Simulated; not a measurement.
```xyz
2
Lattice="3.7372 0.0000 0.0000 0.0000 3.7372 0.0000 1.8686 -1.8686 2.7448" Properties=species:S:1:pos:R:3 pbc="T T T"
K      0.0000     0.0000     0.0000
F      1.8686     1.8686     0.0000
```

No spin polarisation.

All numbers come from PBE/PAW, without spin-orbit coupling. k-mesh 11×11×11 (Γ-centred); smearing 0.05 eV (Fermi–Dirac).

Question: Predict the electron mass, band gap, pressure and space group.

Answer: 
- Electron mass = 0.52 mₑ out of plane, 0.56 mₑ in plane (at Γ)
- Band gap = 6.13 eV
- Pressure (mean of the normal stresses, compression positive) = 1.33 GPa
- Space group = I4/mmm (No. 139)

The cells carry an imposed strain or load. Effective masses come from finite differences of ±0.01 Å⁻¹. Whether these cells are dynamically stable was not tested. The cell was made from KF in the rock salt structure (space group Fm-3m, No. 225) by this change: biaxial strain −2.50 %, plane normal [001], relaxed out of plane.
